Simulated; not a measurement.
**Step by step: energy of configuration A over configuration B**

Subject: the energy of configuration A over configuration B. The value is E(A) − E(B).

A: a supercell of 8 sites of Fe (bcc, Im-3m) with C off the lattice sites (4 Fe at 1.77 Å); spin state with PBE: parallel moments, net moment 14.4 μB a cell.

B: a supercell of 8 sites of Fe (bcc, Im-3m) with C off the lattice sites (6 Fe at 1.72–1.92 Å); spin state with PBE: parallel moments, net moment 16.7 μB a cell.

The program with PAW potentials; structures come from PBE relaxations, nuclei static, no net charge. The program runs with its PAW set soft_1. Other levels take these structures. Both cells keep the lattice of pure bcc Fe relaxed with PBE; only the atoms were relaxed with C in place, so the strain from C in so small a cell is part of the energies. A dispersion term (D3(BJ), or D4 for r2SCAN) was computed beside these levels and is taken off wherever the name lacks it. Space groups of crystals are read within 0.01 Å. Spin states are those reached from the starting moments, not proven ground states. Cell A has symmetry I-4m2 within 0.02 Å and got no random move, so less symmetric positions, which may lie lower, weren't tried. Cell B has symmetry I4/mmm within 0.02 Å and got no random move, so less symmetric positions, which may lie lower, weren't tried.

Total energies of the cells in eV, at zero smearing width. They compare only within one column; the weights balance every element.

| cell | atoms | weight | PBE | PBE+D3(BJ) |
|---|---|---|---|---|
| A: Fe:C_i | 9 | +1 | -36092.60708 | -36095.86103 |
| B: Fe:C_i | 9 | −1 | -36093.43633 | -36096.68961 |

PBE: (-36092.60708) − (-36093.43633) = 0.829 eV.

PBE+D3(BJ): (-36095.86103) − (-36096.68961) = 0.829 eV.

What follows from the PBE value: C sits at the tetrahedral site in A and at the octahedral site in B, and the octahedral site is lower by 0.829 eV. In bcc iron the tetrahedral site is the saddle point for hops of C between octahedral sites, so this difference is to be read as an estimate of the hop's barrier in this small, fixed cell, not as the energy of a second stable site.
